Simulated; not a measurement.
**K: energy against strain**

K (bcc, Im-3m, 73.938 Å³/atom at rest) under an equal strain ε in the (001) plane with the normal axis free, as in a coherent film. PBE in a plane-wave DFT program (PAW, default set), 420 eV, 18×18×18 Γ-centred mesh, Fermi-Dirac smearing 0.10 eV; ions are relaxed within the symmetry of each cell.

Here s stands for strain and y for E less E0.

| strain (%) | E less E0 (meV/atom) |
|---|---|
| -3.00 | ? |
| -1.50 | 0.11 |
| -1.00 | 0.05 |
| -0.50 | 0.01 |
| 0.00 | 0.00 |
| 0.50 | 0.03 |
| 1.00 | 0.10 |
| 1.50 | 0.23 |

The 7 complete rows are fitted with a parabola, y against s. Least squares gives y = 0.000 + 0.0343·s + 0.0752·s². Residuals (row less fit): -0.008, 0.009, 0.008, 0.000, -0.006, -0.009, 0.009; standard error 0.010 (degrees of freedom: 4). Twice the quadratic coefficient over the volume, 2 × 0.0752 meV × 10⁴ × 0.1602 / 73.938 Å³, is twice the biaxial elastic modulus of this plane = 3.3 ± 0.2 GPa.

What does the fit predict for y at s = -3.00, and how far is the calculated value from it?

y = 0.000 + 0.0343 × (-3.0) + 0.0752 × (-3.0)² = 0.574 meV/atom. The calculation gives 0.37 meV/atom, 0.204 meV/atom below the prediction (55.1 % of the range of y in the table). The row lies outside the fitted rows, so this is an extrapolation. From the scatter of the fitted rows alone, a prediction at this place has a standard error of 0.039 meV/atom, so the miss is 5.2 times that.

One order more, fitted to all 13 runs of the series, follows each within 0.01, so the miss is the next term of a smooth law. In a metal these values are sensitive to mesh and smearing; energies are taken to zero smearing, stresses follow the free energy. Rows are the converged runs of the series near zero and its far end; series whose fitted rows scatter by over a few per cent of the range, as at a crossing or softening among them, aren't shown in this form. Most that stay on the fit to the last digits aren't either.
